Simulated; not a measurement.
Consider HgSe in the zinc blende structure (space group F-43m, No. 216; a = 6.063 Å).

Level of theory: DFT with LDA, PAW potentials and a 420 eV plane-wave cutoff, spin-orbit coupling left out.

Before the change:

- Pressure = 0.0 GPa
- Band gap = zero

It is then changed as follows: an isotropic linear strain of −2.00 %; the atoms relax in the strained cell.

**Question.** Predict the new energy relative to the base.

**Answer.** The energy grows by 20 meV/atom.

**Question.** Predict the new pressure.

**Answer.** The pressure goes from zero to 4.1 GPa.

**Question.** Estimate the effect on the band gap.

**Answer.** The band gap remains zero.

The mesh was chosen for an insulator and is coarse for the gapless case. Spin-orbit coupling, missing from the scalar runs, can matter with Hg. No phonon test of stability was made. The final runs are not spin-polarised. The zero gap is set by symmetry: the bands are inverted, and the highest filled and lowest empty states belong to one threefold level at Γ, which the strain keeps degenerate. HgSe is known as a zero-gap semimetal.
